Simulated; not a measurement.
**Unnamed-code run on MgGeN2 (Pna2_1, 16 atoms in the cell): self-consistent single point**

Method: PBE, PAW files (plane waves; the unnamed code).

Input:

Unnamed-code input:
```yaml
# MgGeN2
crystal:
  lattice:
    - [5.40143200, 0.00000000, 0.00000000]
    - [0.00000000, 6.48930800, 0.00000000]
    - [0.00000000, 0.00000000, 5.08078300]
  atoms:
    - { symbol: Mg, position_ang: [3.16145815, 5.69138269, 5.07915715] }
    - { symbol: Mg, position_ang: [2.23997385, 0.79792531, 2.53876565] }
    - { symbol: Mg, position_ang: [4.94068985, 2.44672869, 2.53876565] }
    - { symbol: Mg, position_ang: [0.46074215, 4.04257931, 5.07915715] }
    - { symbol: Ge, position_ang: [0.39689722, 0.81648473, 0.03851234] }
    - { symbol: Ge, position_ang: [5.00453478, 5.67282327, 2.57890384] }
    - { symbol: Ge, position_ang: [2.30381878, 4.06113873, 2.57890384] }
    - { symbol: Ge, position_ang: [3.09761322, 2.42816927, 0.03851234] }
    - { symbol: N, position_ang: [3.24458619, 5.55575615, 2.06096882] }
    - { symbol: N, position_ang: [2.15684581, 0.93355185, 4.60136032] }
    - { symbol: N, position_ang: [4.85756181, 2.31110215, 4.60136032] }
    - { symbol: N, position_ang: [0.54387019, 4.17820585, 2.06096882] }
    - { symbol: N, position_ang: [3.02328952, 2.55198526, 1.86515544] }
    - { symbol: N, position_ang: [2.37814248, 3.93732274, 4.40554694] }
    - { symbol: N, position_ang: [5.07885848, 5.79663926, 4.40554694] }
    - { symbol: N, position_ang: [0.32257352, 0.69266874, 1.86515544] }
basis:
  ecutwfc: 420.0
kpoints:
  mp_grid: { grid: [3, 3, 3] }
hamiltonian:
  xc: pbe
  pseudopotentials: { paw: { folder: ./paw }, kind: paw }
scf:
  occupations: { method: gaussian, width: 0.01 }
output:
  forces: true
  eigenvalues: true
  stress: true
```

Output (repeated stretches shortened):

```
WARN dft: RAYON_NUM_THREADS=1 ignored (pool sized by the plan → 1); use --threads N
Pseudopotentials: kind: paw
Pseudopotential: Mg, paw, valence charge 10
Pseudopotential: Ge, paw, valence charge 14
Pseudopotential: N, paw, valence charge 5
Crystal: 16 atoms, lattice volume = 178.089 Å³
Basis set: ecut = 420 eV, 3455 PW (Γ), exchange–correlation on 80×90×72 points (8 copies of the dense FFT grid, shifted against one another)
Bands: 84, of which v1, the nominal top of the filled ones, is band 68 counted from 1 (67 counted from 0)
Symmetry: 4 space group operations
Space group: Pna21 (ITA 33), of the structure as read, at distance tolerance 5.6e-5 Å
k-points: 8 of 27 (time reversal used)
Initial density: superposition of atomic densities (chi_scale 0.1, normalization cell, long waves kept (reshape's long-wave potential 0.02 eV rms))
Initial wavefunctions: pseudopotential atomic-orbital guess
Eigensolver: davidson
Functional: x = pbe(κ = 0.804, μ = 0.2195149727645171), c = pbe(β = 0.06672455060314922)
SCF iter   1: F=—  HF=-27962.787769 eV  |F-HF|=—  |Δ(HF+E_count)|=         —  Δρ=1.18e-1  dr2=2.66e1  ethr=3.10e-3  ⟨swp⟩=6.0  Hψ=2837  notcnv=0
all-band conjugate gradients solve this SCF's bands
preconditioner: auto → Resta (q_TF=auto, 2.608 Å⁻¹)
SCF iter   2: F=—  HF=-27955.590303 eV  |F-HF|=—  |Δ(HF+E_count)|=    7.20e0  Δρ=4.40e-2  dr2=2.20e0  ethr=3.10e-3  ⟨swp⟩=3.0  Hψ=1144  notcnv=0  defer=72
SCF iter   3: F=—  HF=-27955.323719 eV  |F-HF|=—  |Δ(HF+E_count)|=   2.67e-1  Δρ=2.06e-2  dr2=5.10e-1  ethr=1.62e-3  ⟨swp⟩=2.0  Hψ=832  notcnv=0  defer=72
SCF iter   4: F=—  HF=-27955.330658 eV  |F-HF|=—  |Δ(HF+E_count)|=   6.94e-3  Δρ=3.00e-3  dr2=1.89e-2  ethr=3.75e-4  ⟨swp⟩=3.5  Hψ=1003  notcnv=0  defer=72
SCF iter   5: F=—  HF=-27955.322148 eV  |F-HF|=—  |Δ(HF+E_count)|=   8.51e-3  Δρ=1.60e-3  dr2=3.88e-3  ethr=1.39e-5  ⟨swp⟩=2.0  Hψ=1072  notcnv=0  defer=72
SCF iter   6: F=—  HF=-27955.325208 eV  |F-HF|=—  |Δ(HF+E_count)|=   3.06e-3  Δρ=3.68e-4  dr2=2.19e-4  ethr=2.85e-6  ⟨swp⟩=2.1  Hψ=1073  notcnv=0  defer=72
SCF iter   7: F=—  HF=-27955.325440 eV  |F-HF|=—  |Δ(HF+E_count)|=   2.32e-4  Δρ=6.52e-5  dr2=5.71e-6  ethr=1.61e-7  ⟨swp⟩=2.0  Hψ=1200  notcnv=0  defer=72
SCF iter   8: F=—  HF=-27955.325441 eV  |F-HF|=—  |Δ(HF+E_count)|=   1.26e-6  Δρ=1.60e-5  dr2=3.60e-7  ethr=4.20e-9  ⟨swp⟩=2.0  Hψ=1216  notcnv=0  defer=72
SCF iter   9: F=-27955.325442 eV  HF=-27955.325442 eV  |F-HF|=1.03e-8  |Δ(HF+E_count)|=   5.86e-7  Δρ=2.68e-6  dr2=1.08e-8  ethr=7.35e-11  ⟨swp⟩=12.8  Hψ=3474  notcnv=0
SCF 1 converged in 9 iterations: F = -27955.325442 eV  dr2 = 1.08e-8
SCF converged after 9 iterations
Free energy (F): -27955.325442 eV
Harris-Foulkes:  -27955.325442 eV  (|F-HF|=1.03e-8)
Internal energy: -27955.325442 eV  (E = F + TS)
E sigma→0 (E₀):  -27955.325442 eV
Fermi energy:    10.625045 eV
--- Per-component energies (eV) ---
  E_band       = -1603.754917
  E_kinetic    = 1713.497333
  E_local      = -15739.188557  (includes V_loc(G=0)·N_el)
  E_nonlocal   = 1954.496127
  E_hartree    = 6508.133958
  E_xc         = -877.511651
  E_vxc        = -1013.471025  (∫ρ·V_xc dr)
  E_paw        = -10303.500796  (= ΣΔE_a)
  E_vpaw       = -1535.363259  (= ΣTr[D̂ρ^β])
  E_aug_tail   = 0.006975  (compensation charges beyond the density's cutoff)
  E_ewald      = -11211.258832
  E_smearing   = -0.000000  (= −TS)
  E_closure    = -0.000000  (closes the sum)
  Σ components = -27955.325442   (vs F -27955.325442, Δ=0.00e0)
--- Forces (eV/Å), atoms counted from 1 ---
  atom   1  Mg    -0.09267802     0.00093301     0.00986091
  atom   2  Mg     0.09267802    -0.00093301     0.00986091
  atom   3  Mg     0.09267802     0.00093301     0.00986091
  atom   4  Mg    -0.09267802    -0.00093301     0.00986091
  atom   5  Ge     0.05953314     0.08472027    -0.04950823
  atom   6  Ge    -0.05953314    -0.08472027    -0.04950823
  atom   7  Ge    -0.05953314     0.08472027    -0.04950823
  atom   8  Ge     0.05953314    -0.08472027    -0.04950823
  atom   9  N     -0.24782800     0.37317534    -0.27604698
  atom  10  N      0.24782800    -0.37317534    -0.27604698
  atom  11  N      0.24782800     0.37317534    -0.27604698
  atom  12  N     -0.24782800    -0.37317534    -0.27604698
  atom  13  N      0.15130717    -0.43291887     0.31568344
  atom  14  N     -0.15130717     0.43291887     0.31568344
  atom  15  N     -0.15130717    -0.43291887     0.31568344
  atom  16  N      0.15130717     0.43291887     0.31568344
  max |Σ_I F_I| component: 4.34e-5 eV/Å
--- Stress (GPa, compression-positive) ---
       15.638434      -0.000000      -0.000000
       -0.000000      16.065126      -0.000000
       -0.000000      -0.000000      15.326057
  P = ⅓ Tr σ = 15.6765 GPa (156.765 kbar)
  The stress holds the Pulay correction. Without it, at fixed plane waves, as pw.x and ABINIT print it: P = 15.3894 GPa
--- Band table (eV; the first three rows and the last of 8) ---
  k-point 0: bands = ["-63.8277", "-63.8264", "-63.8263", "-63.8250", "-30.6134", "-30.6099", "-30.6071", "-30.5981", "-30.5960", "-30.5906", "-30.5848", "-30.5840", "-30.5752", "-30.5710", "-30.5691", "-30.5648", "-14.4488", "-14.4479", "-14.4351", [...]
  k-point 1: bands = ["-63.8274", "-63.8267", "-63.8261", "-63.8254", "-30.6125", "-30.6107", "-30.6047", "-30.5990", "-30.5958", "-30.5898", "-30.5897", "-30.5872", "-30.5719", "-30.5694", "-30.5679", "-30.5653", "-14.4437", "-14.4372", "-14.4339", [...]
  k-point 2: bands = ["-63.8276", "-63.8271", "-63.8257", "-63.8252", "-30.6128", "-30.6114", "-30.6048", "-30.6011", "-30.5935", "-30.5913", "-30.5846", "-30.5842", "-30.5745", "-30.5727", "-30.5673", "-30.5655", "-14.4490", "-14.4484", "-14.4280", [...]
  k-point 7: bands = ["-63.8270", "-63.8267", "-63.8260", "-63.8258", "-30.6098", "-30.6086", "-30.6044", "-30.6023", "-30.5956", "-30.5931", "-30.5907", "-30.5883", "-30.5699", "-30.5688", "-30.5669", "-30.5660", "-14.4455", "-14.4402", "-14.4333", [...]
```

The run converged in 9 iterations.

The starting cell comes from a database of computed structures (which also holds hypothetical and non-ambient phases and stackings), without a prior relaxation at this level. Its lattice was rescaled by a random factor within 2.5 % of one. With a pressure of about 16 GPa the cell is away from its equilibrium volume at this level. The unnamed code's pressure includes its estimate of the finite-basis (Pulay) stress.
